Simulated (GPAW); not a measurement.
## Habitual settings against a tight run: a (001) slab of KBr (cut from a parent of space group no. 225; 8 atoms in the cell)

Self-consistent single point.

```xyz
8
Lattice="4.6126 0.0000 0.0000 -4.6126 4.6126 0.0000 0.0000 0.0000 19.8836" Properties=species:S:1:pos:R:3 pbc="T T T"
Br    -2.3063     2.3063     8.2945
Br     0.0000     0.0000     5.0000
Br    -2.3063     2.3063    14.8836
Br     0.0000     0.0000    11.5891
K      0.0000     0.0000     8.2945
K     -2.3063     2.3063     5.0000
K      0.0000     0.0000    14.8836
K     -2.3063     2.3063    11.5891
```

Level of theory: PBE, GPAW PAW datasets PBE (gpaw-data 1.0.1) (plane waves; GPAW).

Base settings: mode = pw; ecut = 550 eV; xc = PBE; kpts = 7 7 1; mesh shift (steps) = 0 0 0; occupations.name = marzari-vanderbilt; occupations.width = 0.136 eV; nbands = -16; symmetry.symmorphic = false; symmetry.tolerance = 0.0005; maxiter = 150.

Tight run (finer mesh or higher cutoff; not a proven limit): ecut: 550 eV → 770 eV; kpts: 7 7 1 → 10 10 1; nbands: -16 → -8; convergence.energy: default → 2e-11 eV/electron; convergence.density: default → 2e-07 e/electron; convergence.eigenstates: default → 2e-15; convergence.bands: default → -6. It gave top of the valence band (on the code's own zero) -1.99 eV; gap on the k-point mesh 4.39 eV; pressure averaged over the cell with its vacuum 0.51 GPa; largest force (vector length) 0.114 eV/Å.

Quick runs, as changes from the base:
- A: the base itself
- B: ecut: 550 eV → 275 eV; kpts: 7 7 1 → 8 8 1; nbands: -16 → -8; convergence.bands: default → -6
- C: ecut: 550 eV → 440 eV; xc: PBE → LDA; kpts: 7 7 1 → 2 2 1; nbands: -16 → -8; convergence.bands: default → -6; potentials: GPAW PAW datasets LDA (gpaw-data 1.0.1) [LDA (Perdew-Wang 92)]
- D: ecut: 550 eV → 440 eV; xc: PBE → LDA; kpts: 7 7 1 → 6 6 1; occupations.name: marzari-vanderbilt → fermi-dirac; occupations.width: 0.136 eV → 0.5 eV; nbands: -16 → -8; convergence.bands: default → -6; potentials: GPAW PAW datasets LDA (gpaw-data 1.0.1) [LDA (Perdew-Wang 92)]

Energies are extrapolated to zero smearing width, which holds to low order in the width alone.

Dashes: gap of A, not compared in the table (it is 4.39 eV on its own mesh); energy of C, D, another energy zero.

Gaps are read on each run's own mesh, which may miss the band edges.

† marks runs with another functional, U, potentials or spin treatment: their distance from the tight run is not a convergence error alone.

The count of work is k-points × plane waves × bands × iterations; it is no time. Core times come from one kind of shared machine and are given to one figure; runs under 30 s give none.

The starting cell comes from a database of computed structures (which also holds hypothetical and non-ambient phases and stackings), without a prior relaxation at this level. The slab is cut from that crystal, and its faces are unrelaxed. Its lattice was rescaled in the plane by a random factor within 2.5 % of one. Spin polarisation is off, which suits this closed-shell ionic slab.

```
run  energy less tight (meV/atom)  largest miss in a force vector (eV/Å)  gap on the mesh less tight (eV)  count of work / tight  core time / tight (rough)
---  ----------------------------  -------------------------------------  -------------------------------  ---------------------  -------------------------
A                             0.9                                  0.006                                –                   0.13                       0.07
B                           202.8                                  0.001                            0.000                  0.086                       0.09
C†                              –                                  0.193                           -0.253                  0.022                       0.02
D†                              –                                  0.189                           -0.221                   0.10                       0.07
```

Among the runs at the tight run's level, the energy misses run from 0.9 to 202.8 meV/atom.

Left out of this page: 2 runs of the series unsound by tests on forces, stress, charge or solver warnings.
